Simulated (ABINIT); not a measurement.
# A self-consistent single point of YSi2 (Pm, 12 atoms in the cell) with ABINIT

Method: PBEsol, norm-conserving pseudopotentials (PseudoDojo nc-sr-04 PBEsol standard) (plane waves; ABINIT).

Input:

```
# YSi2, PseudoDojo nc-sr-04 PBEsol standard
pp_dirpath "./"
pseudos "Y.upf, Si.upf"
acell 15.3564058175 7.9164406813 15.4504761882
rprim
         1.0000000000    0.0000000000   -0.0000000000
         0.0000000000    1.0000000000    0.0000000000
        -0.3806669292    0.0000000000    0.9247122196
natom 12
ntypat 2
znucl 39 14
typat 1 1 1 1 2 2 2 2 2 2 2 2
xred
         0.0417000000    0.0000000000    0.4800000000
         0.5208000000    0.0000000000    0.4023800000
         0.4797700000    0.0000000000    0.8525800000
         0.0140300000    0.0000000000    0.9761400000
         0.2627500000    0.5000000000    0.2466900000
         0.7356300000    0.5000000000    0.9749600000
         0.9983800000    0.5000000000    0.7080200000
         0.6798800000    0.5000000000    0.6769200000
         0.2880400000    0.5000000000    0.9640000000
         0.9739400000    0.5000000000    0.2303500000
         0.6711900000    0.5000000000    0.2441600000
         0.3340100000    0.5000000000    0.5769100000
ecut 36
occopt 6
tsmear 0.1 eV
nband 48
kptopt 1
ngkpt 3 5 3
nshiftk 1
shiftk 0 0 0
nstep 60
tolvrs 1.0e-10
prtwf 0
prtden 0
enunit 1
```

Output, abridged:

```
 Symmetries : space group Pm (#  6); Bravais mP (primitive monocl.)

 -outvars: echo values of preprocessed input variables --------
            acell      1.5356405818E+01  7.9164406813E+00  1.5450476188E+01 Bohr
             ecut      3.60000000E+01 Hartree
           enunit           1
              ixc     -116133
         kptrlatt        3    0    0      0    5    0      0    0    3
          kptrlen      3.95822034E+01
            natom          12
            nband          48
            ngfft          90      45      90
             nkpt          15
            nstep          60
             nsym           2
           ntypat           2
           occopt           6
            rprim      1.0000000000E+00  0.0000000000E+00 -0.0000000000E+00
                       0.0000000000E+00  1.0000000000E+00  0.0000000000E+00
                      -3.8066692920E-01  0.0000000000E+00  9.2471221960E-01
          spgroup           6
           tolvrs      1.00000000E-10
           tsmear      3.67493254E-03 Hartree
            typat      1  1  1  1  2  2  2  2  2  2  2  2
             xred      4.1700000000E-02  0.0000000000E+00  4.8000000000E-01
                       5.2080000000E-01  0.0000000000E+00  4.0238000000E-01
                       4.7977000000E-01  0.0000000000E+00  8.5258000000E-01
                       1.4030000000E-02  0.0000000000E+00  9.7614000000E-01
                       2.6275000000E-01  5.0000000000E-01  2.4669000000E-01
                       7.3563000000E-01  5.0000000000E-01  9.7496000000E-01
                       9.9838000000E-01  5.0000000000E-01  7.0802000000E-01
                       6.7988000000E-01  5.0000000000E-01  6.7692000000E-01
                       2.8804000000E-01  5.0000000000E-01  9.6400000000E-01
                       9.7394000000E-01  5.0000000000E-01  2.3035000000E-01
                       6.7119000000E-01  5.0000000000E-01  2.4416000000E-01
                       3.3401000000E-01  5.0000000000E-01  5.7691000000E-01
            znucl       39.00000   14.00000

== DATASET  1 ==================================================================

 Real(R)+Recip(G) space primitive vectors, cartesian coordinates (Bohr,Bohr^-1):
 R(1)= 15.3564058  0.0000000  0.0000000  G(1)=  0.0651194  0.0000000  0.0268070
 R(2)=  0.0000000  7.9164407  0.0000000  G(2)=  0.0000000  0.1263194  0.0000000
 R(3)= -5.8814853  0.0000000 14.2872441  G(3)=  0.0000000  0.0000000  0.0699925
 Unit cell volume ucvol=  1.7368728E+03 bohr^3
 Angles (23,13,12)=  9.00000000E+01  1.12375000E+02  9.00000000E+01 degrees

 getcut: wavevector=  0.0000  0.0000  0.0000  ngfft=  90  45  90
         ecut(hartree)=     36.000   => boxcut(ratio)=   2.05782

12 -116133 2 -1 1746                          pspcod,pspxc,lmax,lloc,mmax
     nproj     2     2     2

12 -116133 2 -1 1510                          pspcod,pspxc,lmax,lloc,mmax
     nproj     2     2     2

   1.04202925E+04                                ecore*ucvol(ha*bohr**3)

_setup2: Arith. and geom. avg. npw (full set) are   17920.378   17920.372

--- !BeginCycle
solver: {iscf: 7, nstep: 60, nline: 4, wfoptalg: 0, }
tolerances: {tolvrs: 1.00E-10, }
...

     iter   Etot(hartree)      deltaE(h)  residm     vres2
 ETOT  1  -196.95240644077    -1.970E+02 2.845E-02 1.167E+03
 ETOT  2  -197.11796932210    -1.656E-01 6.273E-03 1.824E+02
 ETOT  3  -197.13162296257    -1.365E-02 4.249E-03 3.732E+00
 ETOT  4  -197.13180402515    -1.811E-04 2.219E-03 1.111E+00
 ETOT  5  -197.13184773188    -4.371E-05 4.374E-03 6.246E-02
 ETOT  6  -197.13185082750    -3.096E-06 1.643E-03 1.388E-03
 ETOT  7  -197.13185091297    -8.547E-08 1.050E-03 3.691E-04
 ETOT  8  -197.13185093213    -1.916E-08 3.476E-04 6.034E-06
 ETOT  9  -197.13185093271    -5.758E-10 3.670E-04 3.823E-07
 ETOT 10  -197.13185093274    -3.490E-11 2.524E-04 8.795E-08
 ETOT 11  -197.13185093275    -8.185E-12 2.421E-04 2.117E-09
 ETOT 12  -197.13185093275     1.592E-12 1.626E-04 3.070E-10
 ETOT 13  -197.13185093275    -2.132E-12 1.737E-04 1.073E-11

 At SCF step   13       vres2   =  1.07E-11 < tolvrs=  1.00E-10 =>converged.

 Cartesian components of stress tensor (hartree/bohr^3)
  sigma(1 1)=  9.48528385E-05  sigma(3 2)=  0.00000000E+00
  sigma(2 2)=  1.18440851E-04  sigma(3 1)= -2.20117728E-06
  sigma(3 3)=  9.70671684E-05  sigma(2 1)=  0.00000000E+00

 ----iterations are completed or convergence reached----

 reduced coordinates (array xred) for   12 atoms
       0.041700000000      0.000000000000      0.480000000000
       0.520800000000      0.000000000000      0.402380000000
       0.479770000000      0.000000000000      0.852580000000
       0.014030000000      0.000000000000      0.976140000000
       0.262750000000      0.500000000000      0.246690000000
       0.735630000000      0.500000000000      0.974960000000
       0.998380000000      0.500000000000      0.708020000000
       0.679880000000      0.500000000000      0.676920000000
       0.288040000000      0.500000000000      0.964000000000
       0.973940000000      0.500000000000      0.230350000000
       0.671190000000      0.500000000000      0.244160000000
       0.334010000000      0.500000000000      0.576910000000
 cartesian forces (eV/Angstrom) at end:
    1      0.12068177811153    -0.00000000000000     0.09723460804158
    2     -0.15247814669714    -0.00000000000000     0.04885079730024
    3      0.03707006796415    -0.00000000000000     0.00119311095296
    4      0.02416667092435    -0.00000000000000     0.01717961326916
    5     -0.00031058549464    -0.00000000000000     0.09642523129601
    6     -0.06768890223338    -0.00000000000000     0.04021627082617
    7      0.05381016795201    -0.00000000000000    -0.11523757823339
    8     -0.11095612553135    -0.00000000000000    -0.01926432729968
    9     -0.07174677946369    -0.00000000000000    -0.18777755367607
   10     -0.12729947634829    -0.00000000000000     0.05464484125005
   11      0.25406150562026    -0.00000000000000    -0.06634880390231
   12      0.04068982519621    -0.00000000000000     0.03288379017529
 frms,max,avg= 7.9503623E-02 2.5406151E-01  -5.124E-09  0.000E+00 -8.846E-10 e/A
 length scales= 15.356405817500  7.916440681300 15.450476188200 bohr
              =  8.126259964480  4.189199981699  8.176039860658 angstroms
 Fermi (or HOMO) energy (eV) =   6.98923   Average Vxc (eV)= -10.13675
 Eigenvalues (   eV  ) for nkpt=  15  k points:
 kpt#   1, nband= 48, wtk=  0.02222, kpt=  0.0000  0.0000  0.0000 (reduced coord)
 -35.62490  -35.48665  -35.43943  -35.34824  -15.69436  -15.68792  -15.65142  -15.59414
 -15.57479  -15.54392  -15.50065  -15.48339  -15.45991  -15.41305  -15.39677  -15.38344
  -4.30832   -2.45012   -2.26728   -1.50019   -0.82827   -0.44318    0.12928    2.60045
   2.99409    4.27475    4.41745    4.55952    4.61354    4.87979    4.96382    5.09932
   5.24933    5.55245    5.75352    6.03421    6.32399    6.73607    7.23640    7.67977
   7.70315    8.02906    8.21442    8.70132    8.80633    8.83794    9.02178    9.49337
 prteigrs : prtvol=0 or 1, do not print more k-points.

--- !EnergyTerms
comment             : Components of total free energy in Hartree
kinetic             :  5.82490817992613E+01
hartree             :  3.09189682562786E+01
xc                  : -4.39680166818504E+01
Ewald energy        : -1.49528394872207E+02
psp_core            :  5.99945641115845E+00
local_psp           : -1.20632130310564E+02
non_local_psp       :  2.18290463440487E+01
internal            : -1.97131989053874E+02
'-kT*entropy'       :  1.38121124983321E-04
total_energy        : -1.97131850932749E+02
total_energy_eV     : -5.36423046676332E+03
band_energy         : -1.97578247362571E+01
...

-Cartesian components of stress tensor (GPa)         [Pressure= -3.0437E+00 GPa]
- sigma(1 1)=  2.79066639E+00  sigma(3 2)=  0.00000000E+00
- sigma(2 2)=  3.48464957E+00  sigma(3 1)= -6.47608606E-02
- sigma(3 3)=  2.85581421E+00  sigma(2 1)=  0.00000000E+00

 Calculation completed.
```

The run converged in 13 iterations.

The starting cell comes from a database of computed structures (which also holds hypothetical and non-ambient phases and stackings), without a prior relaxation at this level. With a pressure of about -3 GPa the cell is away from its equilibrium volume at this level.

Cost on one core of a shared machine: roughly 30 min.
